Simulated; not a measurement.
The parent structure is B in the diamond structure (space group Fd-3m, No. 227; a = 4.033 Å; a hypothetical phase, not in the database extracts checked; relaxed with 0.1 eV smearing). Axes: x, y, z lie along the cube axes.

Calculations: PBEsol, no SOC.

Strains are applied to the cell and any free atomic positions relax.

One change was made to it. Results:

| quantity | base | after |
|---|---|---|
| shortest interatomic distance | 1.746 Å | 1.768 Å |
| energy relative to the base (free energy F) | 0 meV/atom | +3.7 meV/atom |

Q: What was done to the base?
A) uniaxial strain ε_zz = +4.38 %
B) strain tensor (xx, yy, zz, yz, xz, xy) = (−0.53, +1.03, +0.88, −0.13, +0.46, −0.02) %
C) isotropic strain −5.95 %
D) uniaxial strain ε_xx = +3.65 %

A: D, uniaxial strain ε_xx = +3.65 %. For comparison, the energy relative to the base in the other runs: isotropic strain −5.95 % gives +174 meV/atom; uniaxial strain ε_zz = +4.38 % gives +5.3 meV/atom; strain tensor (xx, yy, zz, yz, xz, xy) = (−0.53, +1.03, +0.88, −0.13, +0.46, −0.02) % gives +0.4 meV/atom.

The cubic base is held by its symmetry and is elastically unstable: under ε_xx = +3.65 % the tensile stress is 3.9 GPa along x but 7.5 GPa along y and z, so C11 < C12 and a tetragonal shear lowers the energy. No phonons were computed.
